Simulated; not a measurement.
Candidates (primitive cells; geometry: cell and atoms relaxed with PBEsol):
A. Ca3PN (Pm-3m), a = b = c = 4.663 Å, α = β = γ = 90.00°
B. BN (F-43m), a = b = c = 2.5496 Å, α = β = γ = 60.00°
C. SrTiO$_{3}$ (Pm-3m), a = 3.8911 Å, b = 3.8911 Å, c = 3.8911 Å, α = 90.00°, β = 90.00°, γ = 90.00°
D. LiF (Fm-3m), a = b = c = 2.8339 Å, α = β = γ = 60.00°

Task: Put the candidates in order of Seebeck coefficient, p-type 1e19 cm⁻³, highest first, for the program with PBEsol, rigid bands.

Result: D (652 μV/K), C (513 μV/K), B (399 μV/K), A (253 μV/K)

Seebeck coefficients are for the stated density at 300 K, with one relaxation time for all states and whether or not that doping can be reached. Spin-orbit coupling is left out.

Formula and space group known from diffraction (Crystallography Open Database), not checked to be the room-temperature form: Ca3PN (Pm-3m).
